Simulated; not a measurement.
Structure of liquid or glassy (it is in mid-quench) In$_{20}$Sn$_{2}$O$_{34}$H$_{2}$ (periodic cell): The frame is taken from the quench, at a set temperature of 1667 K (mean kinetic temperature of the ramp that ends there 2009 K), run with the CHGNet potential and a short-range wall. O atoms were pushed apart under 1.9 Å during the dynamics, to hinder bonds among them. The volume is set by the preparation, not predicted. It is a model cell: composition and starting density were chosen by hand, and all elements were melted together. Formal charges leave 2 electrons over. The stretch lasted under a few ps.

```yaml
crystal:
  lattice:
    - [9.19652, 0.00000, 0.00000]
    - [0.00000, 9.19652, 0.00000]
    - [0.00000, 0.00000, 9.19652]
  atoms:
    - { symbol: In, position: [0.82573, 0.17475, 0.51858] }
    - { symbol: In, position: [0.92249, 0.23327, 0.11874] }
    - { symbol: In, position: [0.94467, 0.65207, 0.63860] }
    - { symbol: In, position: [0.54188, 0.64182, 0.75643] }
    - { symbol: In, position: [0.79405, 0.82767, 0.92051] }
    - { symbol: In, position: [0.44434, 0.33312, 0.57800] }
    - { symbol: In, position: [0.99396, 0.60921, 0.22030] }
    - { symbol: In, position: [0.76602, 0.86515, 0.25233] }
    - { symbol: In, position: [0.08528, 0.01615, 0.38655] }
    - { symbol: In, position: [0.11805, 0.00038, 0.99048] }
    - { symbol: In, position: [0.51125, 0.13001, 0.96448] }
    - { symbol: In, position: [0.21894, 0.95426, 0.68498] }
    - { symbol: In, position: [0.60861, 0.38722, 0.19293] }
    - { symbol: In, position: [0.63597, 0.59299, 0.49052] }
    - { symbol: In, position: [0.13311, 0.32892, 0.53770] }
    - { symbol: In, position: [0.81284, 0.38660, 0.80344] }
    - { symbol: In, position: [0.32429, 0.69436, 0.09352] }
    - { symbol: In, position: [0.22460, 0.46958, 0.86618] }
    - { symbol: In, position: [0.61037, 0.97999, 0.67063] }
    - { symbol: In, position: [0.29500, 0.70847, 0.45148] }
    - { symbol: Sn, position: [0.24697, 0.34264, 0.17631] }
    - { symbol: Sn, position: [0.42574, 0.03450, 0.33020] }
    - { symbol: O, position: [0.51551, 0.15057, 0.18162] }
    - { symbol: O, position: [0.26718, 0.22760, 0.95648] }
    - { symbol: O, position: [0.15461, 0.54797, 0.07158] }
    - { symbol: O, position: [0.34067, 0.27497, 0.36674] }
    - { symbol: O, position: [0.09936, 0.17644, 0.23996] }
    - { symbol: O, position: [0.82112, 0.73646, 0.43510] }
    - { symbol: O, position: [0.15692, 0.49929, 0.36024] }
    - { symbol: O, position: [0.58785, 0.90053, 0.90169] }
    - { symbol: O, position: [0.08470, 0.09927, 0.60436] }
    - { symbol: O, position: [0.53154, 0.83425, 0.21417] }
    - { symbol: O, position: [0.40247, 0.11791, 0.68534] }
    - { symbol: O, position: [0.59805, 0.40028, 0.41115] }
    - { symbol: O, position: [0.27272, 0.48145, 0.64228] }
    - { symbol: O, position: [0.71156, 0.31303, 0.01494] }
    - { symbol: O, position: [0.47756, 0.59757, 0.26088] }
    - { symbol: O, position: [0.32751, 0.94865, 0.49117] }
    - { symbol: O, position: [0.60282, 0.44615, 0.67878] }
    - { symbol: O, position: [0.39942, 0.58909, 0.91079] }
    - { symbol: O, position: [0.86512, 0.72075, 0.08329] }
    - { symbol: O, position: [0.31623, 0.97830, 0.14172] }
    - { symbol: O, position: [0.14876, 0.81800, 0.25172] }
    - { symbol: O, position: [0.87841, 0.36642, 0.55850] }
    - { symbol: O, position: [0.51898, 0.76404, 0.57078] }
    - { symbol: O, position: [0.12333, 0.78378, 0.56129] }
    - { symbol: O, position: [0.19296, 0.80775, 0.87580] }
    - { symbol: O, position: [0.87594, 0.06601, 0.32559] }
    - { symbol: O, position: [0.71757, 0.18066, 0.73557] }
    - { symbol: O, position: [0.84889, 0.41851, 0.23766] }
    - { symbol: O, position: [0.63135, 0.00071, 0.44304] }
    - { symbol: O, position: [0.74893, 0.63806, 0.80477] }
    - { symbol: O, position: [0.00114, 0.24894, 0.89282] }
    - { symbol: O, position: [0.90724, 0.99085, 0.00034] }
    - { symbol: O, position: [0.86790, 0.85840, 0.67999] }
    - { symbol: O, position: [0.01185, 0.47540, 0.76742] }
    - { symbol: H, position: [0.52086, 0.74445, 0.28759] }
    - { symbol: H, position: [0.87895, 0.88006, 0.57339] }
```

All values below come from PBE, scalar-relativistic without spin-orbit coupling (plane waves to 420 eV, PAW). Sampling: the zone centre alone; Fermi-Dirac width 0.1 eV; no spin polarisation.

Question: What static pressure (without the ions' kinetic part) does the frame have on this sampling and cutoff?

Answer: 7.48 GPa

Question: Give the forces on the atoms.

Answer: 
```tsv
atom	Fx	Fy	Fz
In1	-2.73	-2.58	-0.15
In2	-2.28	0.48	-1.91
In3	1.21	-0.61	-0.26
In4	-2.69	1.29	3.31
In5	0.00	0.34	-2.55
In6	0.50	-2.06	-0.27
In7	-0.42	-0.57	1.84
In8	-0.52	0.77	0.43
In9	1.52	-3.55	-0.39
In10	3.04	0.21	0.82
In11	-0.55	-0.53	-1.40
In12	1.29	-1.38	3.16
In13	0.60	0.71	0.75
In14	2.96	0.28	-3.05
In15	-2.07	1.28	-0.22
In16	-0.62	-1.84	0.82
In17	1.02	3.77	0.98
In18	-2.79	-2.00	-1.24
In19	-0.70	0.55	0.06
In20	-0.33	-1.34	-1.51
Sn21	-0.34	-0.70	0.87
Sn22	1.90	-0.32	-1.74
O23	2.40	2.95	-0.50
O24	1.68	1.53	1.19
O25	0.38	-1.75	-0.19
O26	-0.29	-1.56	1.50
O27	1.83	2.31	-1.26
O28	-0.06	-1.77	-0.28
O29	-0.03	-0.26	0.00
O30	-1.50	1.20	-1.36
O31	-1.97	2.74	-1.98
O32	1.25	0.87	1.48
O33	0.96	0.51	1.09
O34	-0.10	-2.26	0.32
O35	1.14	-0.50	-0.79
O36	-1.11	-0.88	-1.63
O37	-1.76	-1.19	0.16
O38	-0.87	-0.88	-1.49
O39	0.31	-0.27	0.62
O40	1.25	-0.02	0.93
O41	-0.35	-0.96	3.33
O42	-0.91	-0.07	-1.62
O43	-0.96	-1.75	1.00
O44	2.36	3.29	0.19
O45	-1.24	-0.04	0.25
O46	-1.36	-0.53	0.59
O47	0.07	1.65	-0.16
O48	-0.80	-0.75	-0.61
O49	-0.43	-1.45	-1.11
O50	0.68	0.34	-0.17
O51	-0.29	1.18	0.22
O52	2.29	-0.69	0.35
O53	-0.36	-0.20	1.86
O54	-1.10	1.80	1.66
O55	-0.61	2.12	-0.42
O56	1.58	2.34	-0.57
H57	0.32	0.82	-1.96
H58	-0.38	-0.05	1.04
```
(forces in eV/Å)
